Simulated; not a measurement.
**Y, response to strain**

Start from Y in the hcp (Mg type) structure (space group P6_3/mmc, No. 194; a = 3.6523 Å, c = 5.7029 Å; relaxed with 0.1 eV smearing). Axes: x lies along a and z along c of the hexagonal cell.

Strains are applied to the cell and any free atomic positions relax.

All numbers come from Kohn–Sham DFT with the PBE functional, run with PAW and 420 eV plane waves, no spin-orbit coupling.

Notes on the quantities. energy relative to the base: free energy F.

```tsv
case	volume per atom	energy relative to the base
base	32.94 Å³	0 meV/atom
tensor shear ε_xz = +1.43 %	32.93 Å³	+2.1 meV/atom
tensor shear ε_xz = +1.14 %	32.94 Å³	___
tensor shear ε_xz = +2.00 %	32.93 Å³	+4.1 meV/atom
tensor shear ε_xz = +0.29 %	32.94 Å³	+0.1 meV/atom
tensor shear ε_xz = +0.57 %	32.94 Å³	+0.3 meV/atom
tensor shear ε_xz = +0.86 %	32.94 Å³	+0.8 meV/atom
tensor shear ε_xz = +1.71 %	32.93 Å³	+3.0 meV/atom
```

Question: Complete the table.

Answer: 
- tensor shear ε_xz = +1.14 %, energy relative to the base: +1.3 meV/atom

Whether these cells are dynamically stable was not tested. All final runs are without spin polarisation.
